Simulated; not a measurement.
Base system: LiNbO3 (space group R3c, No. 161).

```
CELL_PARAMETERS angstrom
      2.59494     1.49819     4.67151
     -2.59494     1.49819     4.67151
      0.00000    -2.99637     4.67151
ATOMIC_POSITIONS crystal
  Li 0.28074 0.28074 0.28074
  Li 0.78074 0.78074 0.78074
  Nb 0.99950 0.99950 0.99950
  Nb 0.49950 0.49950 0.49950
  O  0.10960 0.35709 0.72016
  O  0.72016 0.10960 0.35709
  O  0.35709 0.72016 0.10960
  O  0.22016 0.85709 0.60960
  O  0.85709 0.60960 0.22016
  O  0.60960 0.22016 0.85709
```

Cartesian axes are those of the cell as printed.

Level of theory: PBE, PAW, 420 eV (no spin-orbit coupling).

Before the change:

* **Shortest interatomic distance**: 188.4 pm
* **Smallest direct gap**: 3.59 eV
* **Pressure**: 0.01 GPa

It is then changed as follows: uniaxial strain ε_xx = −0.75 %, all other strain components held at zero; the atoms relax in the strained cell.

**Question.** What happens to the shortest interatomic distance, largest internal atomic displacement, smallest direct gap and pressure?

**Answer.** The shortest interatomic distance drops by 0.38 pm (188.4 pm → 188.1 pm); the largest internal atomic displacement is 0.012 Å; the smallest direct gap decreases by 0.02 eV to 3.57 eV; the pressure (mean of the normal stresses, compression positive) increases by 0.766 GPa (0.01 GPa → 0.77 GPa).

Stability against distortions was not tested.
